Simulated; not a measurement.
The starting structures come from a database of crystals and need not be the phases stable at ambient conditions.

Inside the gap of an insulator the Bloch states are evanescent, with a wavenumber k + iκ along the transport direction.

Given:

```xyz
16
Lattice="8.3891 -0.0061 0.0000 -4.1400 8.2986 0.0000 -2.0700 4.1493 3.3761" Properties=species:S:1:pos:R:3 pbc="T T T"
Sn    -2.0700     4.1493     0.0000
Sn     2.1246     4.1462     0.0000
Sn     2.5938     0.2235     0.0000
Sn     1.6553     8.0690     0.0000
O      2.1246     4.1462     2.0640
O      0.0546     8.2955     1.3121
F     -2.0886     6.6188     0.0000
F      6.3377     1.6737     0.0000
F      1.1797     5.9911     0.0000
F      3.0694     2.3014     0.0000
F      3.8900     5.0152     0.0000
F      0.3591     3.2773     0.0000
F      2.9462     7.5776     1.4110
F     -0.7671     4.8642     1.9651
F     -2.8370     9.0135     1.4110
F      5.0162     3.4283     1.9651
```

Space group of this cell: C2/m. The cell was relaxed by PBE-D3(BJ); by PBEsol its mean pressure is -2.5 GPa.

Transport runs along the normal of the first two printed cell vectors.

The gap is the functional's own. No spin-orbit coupling. Mid-gap values are interpolated on the energy grid.

**Question.** Compute, with PBEsol, the band gap and the smallest decay constant κ at mid-gap.

**Answer.** Gap 1.95 eV on a 4×10×10 mesh; κ = 0.314 1/Å, interpolated between two computed energies. The slowest state is at (0.000, 0.500) of the in-plane reciprocal vectors at the one just below mid-gap, and at (0.500, 0.000) at the one just above. At the zone centre, at the nearest computed energy, the slowest state has κ = 0.33 1/Å.
